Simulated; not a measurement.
**(InSb)10/(AgI)2 zinc blende (110) superlattice on InSb (AgI held in this type, which need not be the stable form) (the substrate's cell is 0.3 % off cubic on its mesh, so the two in-plane strains differ)**

A (110) superlattice of 10 layers of InSb and 2 of AgI (both in the zinc blende type), in-plane lattice that of InSb; the cell holds In10Sb10Ag2I2 (AgI held in this type, which need not be the stable form); the substrate's cell, relaxed on its own mesh, departs from cubic by 0.3 %.

Level of theory: PBE (plane waves to 420 eV, PAW). Spin–orbit coupling is left out; with elements this heavy it can move edges by tenths of an eV. Its k-point mesh 7×5×1, Fermi–Dirac width 0.01 eV.

```
Quantity                                                                                                              Result
------------------------------------------------------------------  --------------------------------------------------------
period                                                                                                               28.28 Å
in-plane lattice vector                                                                                              4.696 Å
PBE gap of the superlattice over the mesh and listed points off it  under 0.05 eV, a closing that PBE's small gaps can cause
```

```yaml
crystal:
  lattice:
    - [4.69647, 0.00000, 0.00000]
    - [0.00000, 6.62475, 0.00000]
    - [0.00000, 0.00000, 28.28088]
  atoms:
    - { symbol: In, position: [0.00000, 0.02302, 0.00941] }
    - { symbol: Sb, position: [0.50000, 0.26002, 0.99647] }
    - { symbol: In, position: [0.50000, 0.48462, 0.08259] }
    - { symbol: Sb, position: [0.00000, 0.73609, 0.08479] }
    - { symbol: In, position: [0.00000, 0.99054, 0.16738] }
    - { symbol: Sb, position: [0.50000, 0.24128, 0.16691] }
    - { symbol: In, position: [0.50000, 0.49009, 0.25003] }
    - { symbol: Sb, position: [0.00000, 0.74057, 0.25034] }
    - { symbol: In, position: [0.00000, 0.99040, 0.33338] }
    - { symbol: Sb, position: [0.50000, 0.24094, 0.33323] }
    - { symbol: In, position: [0.50000, 0.49040, 0.41630] }
    - { symbol: Sb, position: [0.00000, 0.74094, 0.41645] }
    - { symbol: In, position: [0.00000, 0.99009, 0.49965] }
    - { symbol: Sb, position: [0.50000, 0.24057, 0.49934] }
    - { symbol: In, position: [0.50000, 0.49054, 0.58230] }
    - { symbol: Sb, position: [0.00000, 0.74128, 0.58277] }
    - { symbol: In, position: [0.00000, 0.98462, 0.66709] }
    - { symbol: Sb, position: [0.50000, 0.23609, 0.66489] }
    - { symbol: In, position: [0.50000, 0.52302, 0.74027] }
    - { symbol: Sb, position: [0.00000, 0.76002, 0.75321] }
    - { symbol: Ag, position: [0.00000, 0.01869, 0.82746] }
    - { symbol: I, position: [0.50000, 0.28374, 0.83294] }
    - { symbol: Ag, position: [0.50000, 0.51869, 0.92222] }
    - { symbol: I, position: [0.00000, 0.78374, 0.91674] }
```
